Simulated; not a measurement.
**Effect of strain tensor (xx, yy, zz, yz, xz, xy) = (−0.47, −0.76, −1.06, −0.89, −0.05, −0.80) % on BaMg2FeH8**

Start from BaMg2FeH8 (space group P-3m1, No. 164; a = 4.535 Å, c = 6.911 Å; non-magnetic; a cell from a computed database, its experimental status unchecked). Axes: x lies along a and z along c of the hexagonal cell.

Now apply this change: strain tensor (xx, yy, zz, yz, xz, xy) = (−0.47, −0.76, −1.06, −0.89, −0.05, −0.80) %, atoms relaxed at fixed cell.

Method: r2SCAN (PAW, scalar-relativistic without spin-orbit coupling), earlier PAW set. Γ-centred 7×7×4 mesh, Fermi–Dirac width 0.05 eV.

| quantity | base | changed | shift |
|---|---|---|---|
| volume per atom | 10.26 Å³ | 10.02 Å³ | -0.235 Å³ |
| space group | P-3m1 (No. 164) | P-1 (No. 2) | – |
| shortest interatomic distance | 1.565 Å | 1.561 Å | -0.004 Å |
| energy relative to the base (free energy F) | 0 meV/atom | +1.8 meV/atom | +1.8 meV/atom |
| pressure (mean of the normal stresses, compression positive) | -0.01 GPa | 1.33 GPa | +1.34 GPa |
| band gap | 1.92 eV | 1.93 eV | +0.003 eV |
| gap character | – | indirect, R₂ → Y | – |
| smallest direct gap | 2.08 eV | 2.10 eV | +0.02 eV |
| stress (xx, yy, zz, yz, xz, xy; compression positive) | – | (1.22, 1.29, 1.48, 0.67, 0.15, 0.84) GPa | – |

Stability against distortions was not tested. Seeded moments were not kept for the base. The final runs are not spin-polarised. Labels are those of the standard path for the cell's own space group.
